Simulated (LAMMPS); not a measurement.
LAMMPS 22 Jul 2025, classical MD, EAM (NiAlH_jea.eam.alloy): NiAl, 54000 atoms.

```
Quantity                                                                                           Value
-----------------------------------------------  -------------------------------------------------------
task                                                                                             MD, nve
potential                                                                       EAM, NiAlH_jea.eam.alloy
copies of the repeat unit                                                                       30×30×30
shape (slab and sphere leave vacuum in the box)                                                     bulk
temperature                                                                                        800 K
steps                                                                                                800
timestep                                                                                            2 fs
neighbor skin                                                                                        2 Å
neigh_modify                                                                   every 1 delay 0 check yes
thermo                                                                                               100
-sf                                                                                                  omp
newton                                                                                      on (default)
atom_modify sort (bins of 2 Å where set)                                                  1000 (default)
comm_style                                                                               brick (default)
box                                                                                 86.6 × 86.6 × 86.6 Å
start                                                     generated B2 lattice, warmed in an untimed run
compared values                                  energy and forces of the first step, drift over the run
```

It runs on a single node (Arm Neoverse V2, 96 cores on 1 socket, no SMT, 1 L3 cache group).

Run on 1 rank × 32 threads, it takes 2.7 s from launch to exit:

```bash
# ahead of the timed run: OMP_NUM_THREADS=1 mpirun -np 48 lmp -in in.warm -log none -nocite
OMP_NUM_THREADS=32 mpirun -np 1 lmp -sf omp -pk omp 32 -in in.lmp -log log.lammps -nocite
```

From its output:

```
  using 32 OpenMP thread(s) per MPI task
  1 by 1 by 1 MPI processor grid
  54000 atoms
  master list distance cutoff = 7.65
  ghost atom cutoff = 7.65
Per MPI rank memory allocation (min/avg/max) = 135.7 | 135.7 | 135.7 Mbytes
3047.3% CPU use with 1 MPI tasks x 32 OpenMP threads
...
Loop time of 2.52985 on 32 procs for 800 steps with 54000 atoms

Performance: 54.643 ns/day, 0.439 hours/ns, 316.224 timesteps/s, 17.076 Matom-step/s
3047.3% CPU use with 1 MPI tasks x 32 OpenMP threads

MPI task timing breakdown:
Section |  min time  |  avg time  |  max time  |%varavg| %total
---------------------------------------------------------------
Pair    | 2.0297     | 2.0297     | 2.0297     |   0.0 | 80.23
Neigh   | 0.045638   | 0.045638   | 0.045638   |   0.0 |  1.80
Comm    | 0.15739    | 0.15739    | 0.15739    |   0.0 |  6.22
Output  | 0.0019158  | 0.0019158  | 0.0019158  |   0.0 |  0.08
Modify  | 0.22517    | 0.22517    | 0.22517    |   0.0 |  8.90
Other   |            | 0.07005    |            |       |  2.77

Nlocal:          54000 ave       54000 max       54000 min
Histogram: 1 0 0 0 0 0 0 0 0 0
Nghost:          35531 ave       35531 max       35531 min
Histogram: 1 0 0 0 0 0 0 0 0 0
Neighs:    4.37226e+06 ave 4.37226e+06 max 4.37226e+06 min
Histogram: 1 0 0 0 0 0 0 0 0 0

Total # of neighbors = 4372265
Ave neighs/atom = 80.96787
Neighbor list builds = 12
Dangerous builds = 0
```

Times are wall-clock medians of two to five runs, from launch to exit, with nothing else on the machine. Unless noted, each process is bound to its own block of adjacent cores. The times hold for this build (PyPI wheel: MPICH, OPENMP and OPT packages). Scratch files lie in a memory file system. A preparatory run goes ahead and isn't timed.

Q: Read the timing block: which change would cut the largest part, on the same cores and with the result kept within 1.0 meV/atom in energy, 10 meV/Å in forces on 48 atoms, 0.20 meV an atom in drift of the total energy?

A: The largest part is pair forces (Pair), 75 % of the time from launch to exit. One change that relieves it (others may too): going from 1 rank × 32 threads to 32 ranks, one of the fastest of the measured ones that keep the result: 2.7 s to 2.0 s (1.4× as fast). The largest move is in pair forces (Pair): 2.0 s to 1.6 s. What the program resolved moves too: grid of ranks from 1 by 1 by 1 to 2 by 4 by 4. These two results differ by: energy equal as printed, forces on 48 atoms equal as printed, drift of the total energy equal as printed. Others tried: 16 ranks × 2 threads, suffix = omp (2.0 s); 8 ranks × 4 threads, suffix = omp (2.0 s); 32 ranks (2.1 s); 4 ranks × 8 threads, suffix = omp (2.2 s).
